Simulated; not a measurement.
# Smallest direct gap on the k points sampled of BaFI (P4/nmm, No. 129) at several levels of theory

No measured value is used here.

```
level (code)      value (eV)
----------------  ----------
HSE06          4.87
PBE0           5.57
r²SCAN0           ?
```

Q: Some entries are withheld; supply them.

A: 
- r²SCAN0, value (eV): 5.86

Computed values are for a static lattice. Levels without +SOC have no spin–orbit coupling; where heavier elements are present it shifts gaps, mostly down, and can invert bands.  Values are at the PBEsol cell. Cutoffs differ between the levels. The program's density-functional and Hartree–Fock values are scalar-relativistic unless marked +SOC, with PAW data made under PBE.
